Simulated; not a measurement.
Band offsets of HgSe less CdSe at a (111) junction, both in the zinc blende type (CdSe held in this type, which need not be the stable form) on the lattice of HgSe, plain interfaces, from a 4/5 superlattice relaxed at PBE. Every level ran on that geometry; hybrids on coarser meshes.

Values marked by level come from PBE (plane waves to 420 eV, PAW); HSE06 (plane waves to 420 eV, PAW); HSE06 with spin-orbit coupling (plane waves to 420 eV, PAW). Geometries and values that name no level are of the first. Values not marked SOC have no spin–orbit coupling. Its k-point mesh 9×9×1, Fermi–Dirac width 0.01 eV. HSE06 ran on meshes of its own (6×6×2, 6×6×1); its edges and gaps are taken over the mesh and over extra points off it, mostly where PBE has its edges.

```json
[
 {"level": "HSE06", "valence offset (eV)": "+0.51", "conduction offset (eV)": "–", "alignment": "–"},
 {"level": "HSE06+SOC", "valence offset (eV)": "+0.53", "conduction offset (eV)": "–", "alignment": "–"}
]
```

Why is there no PBE row?

PBE closes the gap, or all but closes it, in a layer or in the superlattice, so band counts don't tell its edges and its line-up can't be trusted.
